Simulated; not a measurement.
**Sr: energy against strain**

Sr (fcc, Fm-3m, 54.785 Å³/atom at rest) under an equal strain ε in the (001) plane with the normal axis free, as in a coherent film. PBE in a plane-wave DFT program (PAW, default set), 420 eV, 13×13×13 Γ-centred mesh, Fermi-Dirac smearing 0.05 eV; ions are relaxed within the symmetry of each cell.

Here s stands for strain and y for E less E0.

```csv
strain (%),E less E0 (meV/atom)
-1.50,0.74
-1.00,0.30
-0.50,0.06
0.00,0.00
0.50,0.10
1.00,0.34
1.50,0.69
3.00,?
```

Q: Fit y against s with a parabola, and predict the withheld value at s = 3.00.

A: Least squares gives y = 0.001 - 0.0021·s + 0.3176·s². Residuals (row less fit): 0.021, -0.021, -0.021, -0.001, 0.021, 0.024, -0.022; standard error 0.027 (degrees of freedom: 4). Twice the quadratic coefficient over the volume, 2 × 0.3176 meV × 10⁴ × 0.1602 / 54.785 Å³, is twice the biaxial elastic modulus of this plane = 18.6 ± 0.7 GPa. At the withheld row, y = 0.001 - 0.0021 × 3.0 + 0.3176 × 3.0² = 2.853 meV/atom. The calculation gives 2.31 meV/atom, 0.543 meV/atom below the prediction (23.5 % of the range of y in the table). The row lies outside the fitted rows, so this is an extrapolation. From the scatter of the fitted rows alone, a prediction at this place has a standard error of 0.102 meV/atom, so the miss is 5.3 times that.

One order more, fitted to all 13 runs of the series, follows each within 0.01, so the miss is the next term of a smooth law. In a metal these values are sensitive to mesh and smearing; energies are taken to zero smearing, stresses follow the free energy. Rows are the converged runs of the series near zero and its far end; series whose fitted rows scatter by over a few per cent of the range, as at a crossing or softening among them, aren't shown in this form. Most that stay on the fit to the last digits aren't either.
